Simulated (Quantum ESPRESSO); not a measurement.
# Input and output of a self-consistent single point for ZnAg (Pm-3m, 2 atoms in the cell) (Quantum ESPRESSO)

Method: LDA (PZ), GBRV 1.5 ultrasoft (LDA) pseudopotentials (plane waves; Quantum ESPRESSO).

Input:

```fortran
&control
  calculation = 'scf',
  prefix = 'run',
  outdir = './tmp',
  pseudo_dir = './',
  tprnfor = .true.,
  tstress = .true.,
/
&system
  ibrav = 0,
  celldm(1) = 5.9310358332,
  nat = 2,
  ntyp = 2,
  ecutwfc = 50,
  ecutrho = 400,
  occupations = 'smearing',
  smearing = 'gauss',
  degauss = 0.0073499,
/
&electrons
  conv_thr = 1.0d-10,
/
ATOMIC_SPECIES
Zn    65.3800  zn_lda_v1.uspp.F.UPF
Ag   107.8682  ag_lda_v1.4.uspp.F.UPF
ATOMIC_POSITIONS crystal
Zn    0.5000000000    0.5000000000    0.5000000000
Ag    0.0000000000    0.0000000000    0.0000000000
K_POINTS automatic
11 11 11  0 0 0
CELL_PARAMETERS alat
   1.0000000000     0.0000000000     0.0000000000
   0.0000000000     1.0000000000     0.0000000000
   0.0000000000     0.0000000000     1.0000000000
```

Output (repeated stretches shortened):

```
     Message from routine setup:
     using ibrav=0 with symmetry is DISCOURAGED, use correct ibrav instead
     G-vector sticks info
     --------------------
     sticks:   dense  smooth     PW     G-vecs:    dense   smooth      PW
     Sum        1117     561    177                28257     9939    1743

     bravais-lattice index     =            0
     lattice parameter (alat)  =       5.9310  a.u.
     unit-cell volume          =     208.6372 (a.u.)^3
     number of atoms/cell      =            2
     number of atomic types    =            2
     number of electrons       =        39.00
     number of Kohn-Sham states=           24
     kinetic-energy cutoff     =      50.0000  Ry
     charge density cutoff     =     400.0000  Ry
     scf convergence threshold =      1.0E-10
     mixing beta               =       0.7000
     number of iterations used =            8  plain     mixing
     Exchange-correlation=  SLA  PZ   NOGX NOGC
                           (   1   1   0   0   0   0   0)

     crystal axes: (cart. coord. in units of alat)
               a(1) = (   1.000000   0.000000   0.000000 )
               a(2) = (   0.000000   1.000000   0.000000 )
               a(3) = (   0.000000   0.000000   1.000000 )

     reciprocal axes: (cart. coord. in units 2 pi/alat)
               b(1) = (  1.000000  0.000000  0.000000 )
               b(2) = (  0.000000  1.000000  0.000000 )
               b(3) = (  0.000000  0.000000  1.000000 )

     ./zn_lda_v1.uspp.F.UPF
     Pseudo is Ultrasoft, Zval = 20.0
     Using radial grid of  943 points,  6 beta functions with:
     Q(r) pseudized with  8 coefficients,  rinner =    1.100   1.100   1.100
                                                       1.100   1.100

     ./ag_lda_v1.4.uspp.F.UPF
     Pseudo is Ultrasoft + core correction, Zval = 19.0
     Using radial grid of  887 points,  6 beta functions with:
     Q(r) pseudized with  6 coefficients,  rinner =    1.300   1.300   1.300
                                                       1.300   1.300

     atomic species   valence    mass     pseudopotential
     Zn               20.00    65.38000     Zn( 1.00)
     Ag               19.00   107.86820     Ag( 1.00)

     48 Sym. Ops., with inversion, found

   Cartesian axes

     site n.     atom                  positions (alat units)
         1        Zn     tau(   1) = (   0.5000000   0.5000000   0.5000000  )
         2        Ag     tau(   2) = (   0.0000000   0.0000000   0.0000000  )

     number of k points=    56  Gaussian smearing, width (Ry)=  0.0073
                       cart. coord. in units 2pi/alat
        k(    1) = (   0.0000000   0.0000000   0.0000000), wk =   0.0015026
        k(    2) = (   0.0000000   0.0000000   0.0909091), wk =   0.0090158
        k(    3) = (   0.0000000   0.0000000   0.1818182), wk =   0.0090158
   [... 53 lines left out ...]

     Dense  grid:    28257 G-vectors     FFT dimensions: (  40,  40,  40)

     Smooth grid:     9939 G-vectors     FFT dimensions: (  27,  27,  27)

     Initial potential from superposition of free atoms

     starting charge      38.4999, renormalised to      39.0000

     Self-consistent Calculation

     iteration #  1     ecut=    50.00 Ry     beta= 0.70
     Davidson diagonalization with overlap
     ethr =  1.00E-02,  avg # of iterations =  2.9

     total energy              =    -756.23997283 Ry
     estimated scf accuracy    <       1.30159770 Ry

     iteration #  2     ecut=    50.00 Ry     beta= 0.70
     Davidson diagonalization with overlap
     ethr =  3.34E-03,  avg # of iterations =  2.2

     total energy              =    -756.68099785 Ry
     estimated scf accuracy    <       1.73612264 Ry

     iteration #  3     ecut=    50.00 Ry     beta= 0.70
     Davidson diagonalization with overlap
     ethr =  3.34E-03,  avg # of iterations =  2.0

     total energy              =    -756.95647672 Ry
     estimated scf accuracy    <       0.01470800 Ry

   [... 4 blocks of this kind left out ...]

     iteration #  8     ecut=    50.00 Ry     beta= 0.70
     Davidson diagonalization with overlap
     ethr =  2.54E-10,  avg # of iterations =  2.4

     total energy              =    -756.96039013 Ry
     estimated scf accuracy    <          8.7E-09 Ry

     iteration #  9     ecut=    50.00 Ry     beta= 0.70
     Davidson diagonalization with overlap
     ethr =  2.24E-11,  avg # of iterations =  2.0

     End of self-consistent calculation

          k = 0.0000 0.0000 0.0000 (  1237 PWs)   bands (ev):

  -109.3665 -76.2930 -63.9867 -63.9867 -63.9867 -39.8186 -39.8186 -39.8186
     6.5556   8.1944   8.1944   8.8072   8.8072   8.8072  10.7047  10.7047
    11.8851  11.8851  11.8851  21.5059  21.5059  21.5059  26.4879  27.4841

          k = 0.0000 0.0000 0.0909 (  1257 PWs)   bands (ev):

  -109.3665 -76.2929 -63.9870 -63.9868 -63.9868 -39.8212 -39.8184 -39.8184
     6.6940   8.2209   8.2323   8.8048   8.8048   8.8182  10.6851  10.7371
    11.8099  11.8099  11.8741  20.4408  21.7409  21.7409  26.8108  27.4754

   [... 54 blocks of this kind left out ...]

     the Fermi energy is    16.0988 ev

!    total energy              =    -756.96039013 Ry
     estimated scf accuracy    <          3.8E-11 Ry
     smearing contrib. (-TS)   =      -0.00024682 Ry
     internal energy E=F+TS    =    -756.96014332 Ry

     The total energy is F=E-TS. E is the sum of the following terms:
     one-electron contribution =    -475.39046635 Ry
     hartree contribution      =     255.38311332 Ry
     xc contribution           =     -70.14483346 Ry
     ewald contribution        =    -466.80795682 Ry

     convergence has been achieved in   9 iterations

     Forces acting on atoms (cartesian axes, Ry/au):

     atom    1 type  1   force =     0.00000000    0.00000000    0.00000000
     atom    2 type  2   force =     0.00000000    0.00000000    0.00000000

     Total force =     0.000000     Total SCF correction =     0.000000

          total   stress  (Ry/bohr**3)                   (kbar)     P=      -70.93
  -0.00048215   0.00000000   0.00000000          -70.93        0.00        0.00
   0.00000000  -0.00048215   0.00000000            0.00      -70.93        0.00
   0.00000000   0.00000000  -0.00048215            0.00        0.00      -70.93

   JOB DONE.
```

The run converged in 9 iterations.

The starting cell comes from a database of computed structures (which also holds hypothetical and non-ambient phases and stackings), without a prior relaxation at this level. Its lattice was rescaled by a random factor within 2.5 % of one. With a pressure of about -7 GPa the cell is away from its equilibrium volume at this level.

Cost on one core of a shared machine: roughly 30 s.
